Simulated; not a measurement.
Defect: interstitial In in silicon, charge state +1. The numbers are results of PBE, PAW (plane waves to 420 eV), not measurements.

216-site cell at the relaxed PBE lattice, one k-point at (0.250, 0.250, 0.250), smearing 0.01 eV, spin-restricted, no finite-size correction. No zero-point or tunnelling terms. The charge state is imposed; whether it is stable for some Fermi level was not computed. Sites that were not tried may lie lower.

Barriers: single points on a 2×2×2 k-point mesh shifted by half a step at the bands' geometries.

The step: a concerted move, in which Si travels most; the atom moves 1.41 Å along (0.15, 0.15, 0.15) of the unit cell; at the start the In atom holds a host Si site and a host atom stands off its site; at the end the In atom holds a host Si site and a host atom stands off its site; the moving atom starts with neighbours In at 2.52; 3 Si at 2.61, 3 Si at 2.63, 3 Si at 3.00 Å and ends with In at 2.45; 3 Si at 2.34 Å.

Question: Predict the migration barrier of this step from PBE, PAW.

Answer: 0.40 eV, the same both ways. At the saddle the moving atom has neighbours In at 2.53; 3 Si at 2.39, 3 Si at 2.99 Å. The saddle point's order was not checked, and it lies on a symmetry element of the cell, where a band can be held.
